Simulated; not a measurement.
System: N vacancy in BN (P6_3mc) (charge state +1). All values below come from PBE, PAW (plane waves to 420 eV).

Cell of 128 host sites held at the relaxed PBE lattice; the Γ point alone; Fermi-Dirac width 0.01 eV, spin-restricted; finite-size errors left in. No zero-point or tunnelling terms. The host's phase is taken as given; its stability against other phases was not computed. The charge state is imposed; whether it is stable for some Fermi level was not computed. Forms of the defect that were not tried may lie lower.

Barriers: single points on a 2×2×2 k-point mesh shifted by half a step along c at the bands' geometries (they differ from the bands' own by up to 0.09 eV, and are uncertain by about as much).

The step: one N atom jumps into the vacancy from a nearby N site. Atoms about the jump, Cartesian Å from the middle of the jump, before and after:

```
atom     x0     y0     z0     x1     y1     z1
----  -----  -----  -----  -----  -----  -----
N1    -0.63   1.09   0.00   0.63  -1.09   0.00
B2    -0.71  -0.33  -0.56  -0.64  -0.45  -0.56
B3     1.98  -0.33  -0.56   1.91  -0.37  -0.53
B4     0.64   1.84  -0.53   0.71   1.88  -0.56
B5     0.64  -1.11   1.69   0.64  -1.11   1.59
B6    -0.64   1.11   1.59  -0.64   1.10   1.69
N7     1.90   1.09   0.00   1.89   1.10   0.00
N8    -0.63  -0.37   2.10  -0.64  -0.36   2.10
N9    -0.64  -0.37  -2.10  -0.64  -0.37  -2.10
B10    1.91   1.11   1.59   1.91   1.10   1.59
N11   -1.90  -1.11   0.00  -1.91  -1.09   0.00
N12    1.91  -0.37   2.10   1.91  -0.37   2.11
N13    0.64   1.84   2.11   0.63   1.84   2.10
N14    0.64   1.84  -2.12   0.63   1.84  -2.10
N15    1.91  -0.37  -2.10   1.91  -0.37  -2.12
B16    0.64  -2.66  -0.56   0.63  -2.59  -0.54
B17   -0.64   1.11  -2.64  -0.64   1.10  -2.63
B18   -1.92  -1.11   1.59  -1.92  -1.11   1.59
B19    0.64  -1.11  -2.63   0.64  -1.11  -2.64
N20    3.17  -1.11   0.00   3.19  -1.11   0.00
N21    0.64   3.31   0.00   0.62   3.30   0.00
B22   -1.93   1.85  -0.54  -1.99   1.88  -0.56
B23    1.91   1.11  -2.64   1.92   1.10  -2.64
N24    0.64  -2.57   2.10   0.63  -2.58   2.11
N25   -1.92   1.84   2.11  -1.91   1.84   2.10
B26    3.19  -1.11   1.59   3.19  -1.11   1.58
B27    0.64   3.32   1.58   0.63   3.32   1.59
B28    3.20   1.84  -0.54   3.20   1.85  -0.54
N29   -1.92   1.84  -2.12  -1.92   1.84  -2.10
N30   -3.20   1.10  -0.01  -3.18   1.10   0.00
B31   -3.20  -0.36  -0.54  -3.20  -0.37  -0.53
N32    0.64  -2.58  -2.10   0.64  -2.58  -2.12
N33   -0.64  -3.30   0.00  -0.64  -3.32  -0.01
B34   -1.92  -2.58  -0.53  -1.92  -2.59  -0.54
B35   -1.92  -1.11  -2.64  -1.93  -1.11  -2.64
N36    1.91  -3.30   0.00   1.91  -3.32   0.00
N37   -1.92   3.32   0.00  -1.91   3.30   0.00
B38   -0.65  -0.37   3.71  -0.64  -0.37   3.71
B39   -0.65  -3.32   1.59  -0.64  -3.32   1.58
B40   -3.20   1.10   1.58  -3.20   1.10   1.59
N41    3.19   1.84   2.11   3.19   1.84   2.11
B42    3.19  -2.58  -0.53   3.19  -2.58  -0.53
```

Q: Predict the transition state.

A: 
```csv
atom,x,y,z
N1,0.29,0.16,0.07
B2,-0.51,-0.85,-0.60
B3,1.87,-0.17,-0.51
B4,0.77,1.76,-0.51
B5,0.61,-1.00,1.72
B6,-0.57,1.05,1.77
N7,2.10,1.24,0.02
N8,-0.68,-0.38,2.20
N9,-0.67,-0.45,-2.13
B10,1.97,1.15,1.60
N11,-1.93,-1.18,0.01
N12,1.92,-0.34,2.13
N13,0.66,1.84,2.14
N14,0.63,1.82,-2.07
N15,1.89,-0.35,-2.08
B16,0.47,-2.52,-0.60
B17,-0.64,1.05,-2.57
B18,-1.94,-1.14,1.58
B19,0.62,-1.13,-2.65
N20,3.11,-1.08,0.01
N21,0.59,3.25,0.02
B22,-2.18,2.00,-0.62
B23,1.92,1.10,-2.62
N24,0.61,-2.53,2.06
N25,-1.88,1.82,2.08
B26,3.17,-1.10,1.58
B27,0.62,3.31,1.59
B28,3.29,1.91,-0.53
N29,-1.94,1.84,-2.08
N30,-3.15,1.09,0.00
B31,-3.18,-0.40,-0.54
N32,0.61,-2.61,-2.16
N33,-0.70,-3.36,-0.02
B34,-1.98,-2.65,-0.52
B35,-1.95,-1.15,-2.65
N36,1.84,-3.26,-0.02
N37,-1.94,3.31,0.00
B38,-0.67,-0.39,3.77
B39,-0.66,-3.31,1.56
B40,-3.18,1.09,1.59
N41,3.22,1.86,2.13
B42,3.13,-2.56,-0.53
```
It lies 6.60 eV above the start and 6.60 eV above the end. The check of the saddle point's order was inconclusive.
